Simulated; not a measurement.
Cells marked so need not be the phases stable at ambient conditions, and some may be hypothetical.

By PBEsol, each system below comes out a metal.

G/A = (e²/h) × open channels of both spins per area, as a mean over 0.1 eV about the Fermi level, without spin-orbit coupling, for the cells as given.

A. NbIr₃ (P6_3/mmc, not sure to be the ambient phase, 8 atoms a cell, 15.0 Å³ an atom, -8 GPa at this level), current normal to (001)
B. Cr2N (P-31m, not sure to be the ambient phase, 9 atoms a cell, 9.4 Å³ an atom, -3 GPa at this level), current normal to (001), started ferromagnetic but converged without moments
C. WN (P-6m2, not sure to be the ambient phase, 2 atoms a cell, 10.1 Å³ an atom, -3 GPa at this level), current normal to (110)

Problem. Rank these by ballistic conductance per area (highest first), as PBEsol gives it.

Solution. C (1.4 × 10¹⁵ S/m²), B (0.83 × 10¹⁵ S/m²), A (0.67 × 10¹⁵ S/m²)
